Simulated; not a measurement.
Te2Au (C2/m, No. 12), treated with PBE (plane waves, PAW).

Numerical settings: plane-wave cutoff 500 eV, scalar-relativistic PAW data made under PBE.

Computed at the level's own relaxed cell.

Task: Estimate the volume per atom that the calculation returns.

Result: 
- volume per atom: 26.73 Å³/atom

Spin–orbit coupling is not included; it can shift volumes and moduli of such heavy elements.

The result took around 7 core-minutes (rough).
